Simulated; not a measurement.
## KNbO3, response to strain

Base system: KNbO3 (space group P4mm, No. 99; a = 3.975 Å, c = 4.108 Å). Axes: x, y, z lie along a, b, c of the conventional cell.

Strains are applied to the cell and any free atomic positions relax; under biaxial strain the out-of-plane vector relaxes too; under stress the whole cell relaxes.

Calculations: r2SCAN, PAW, 500 eV (no spin-orbit coupling).

Candidates:
(a) uniaxial strain ε_xx = +5.88 %
(b) isotropic strain −3.22 %
(c) strain tensor (xx, yy, zz, yz, xz, xy) = (+0.79, −0.26, +0.08, +1.02, −0.68, +0.75) %
(d) uniaxial stress, 3 GPa compression along z
(e) biaxial strain −3.04 %, plane normal [001], relaxed out of plane

Base values:

| Quantity | Value |
|---|---|
| Smallest direct gap | 2.90 eV |

### Question
Order them by smallest direct gap, highest first.

### Answer
(c) strain tensor (xx, yy, zz, yz, xz, xy) = (+0.79, −0.26, +0.08, +1.02, −0.68, +0.75) % (3.38 eV), (e) biaxial strain −3.04 %, plane normal [001], relaxed out of plane (3.10 eV), (b) isotropic strain −3.22 % (3.08 eV), (d) uniaxial stress, 3 GPa compression along z (2.83 eV), (a) uniaxial strain ε_xx = +5.88 % (2.48 eV)

Beyond what the load breaks, stability against distortions was not tested. This is not the structure that KNbO3 has at room temperature and ambient pressure.
